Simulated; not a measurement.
Consider MoTe2 (space group P6_3/mmc, No. 194; layered, stacked along the Cartesian z axis).

```yaml
crystal:
  lattice:
    - [3.49664, 0.00000, 0.00000]
    - [-1.74832, 3.02818, 0.00000]
    - [0.00000, 0.00000, 13.69594]
  atoms:
    - { symbol: Te, position: [0.66667, 0.33333, 0.38268] }
    - { symbol: Te, position: [0.33333, 0.66667, 0.88268] }
    - { symbol: Te, position: [0.33333, 0.66667, 0.61732] }
    - { symbol: Te, position: [0.66667, 0.33333, 0.11732] }
    - { symbol: Mo, position: [0.66667, 0.33333, 0.75000] }
    - { symbol: Mo, position: [0.33333, 0.66667, 0.25000] }
```

Cartesian axes are those of the cell as printed.

All numbers come from PBE-D3(BJ) (PAW, no spin-orbit coupling).

For the base:

The width of the top valence band is 1.03 eV and the shortest interatomic distance is 2.716 Å. The smallest direct gap is 1.03 eV.

The change: tensile biaxial strain of 3.00 % in the plane normal to [001], as in epitaxy on a mismatched substrate; the out-of-plane cell vector and the atoms relax.

How does this affect the width of the top valence band?

The width of the top valence band increases by 0.23 eV (1.03 eV → 1.26 eV).

Estimate the effect on the out-of-plane strain.

The out-of-plane strain amounts to -1.35 %.

What does the calculation give for the shortest interatomic distance after the change?

The shortest interatomic distance rises by 0.020 Å to 2.736 Å.

How does this affect the smallest direct gap?

The smallest direct gap shrinks by 0.175 eV (1.03 eV → 0.86 eV).

With Te present, leaving out spin-orbit coupling can change the band edges. No phonon test of stability was made. The program warned that a D3 coordination switch lies within reach, so dispersion energies are less smooth here.
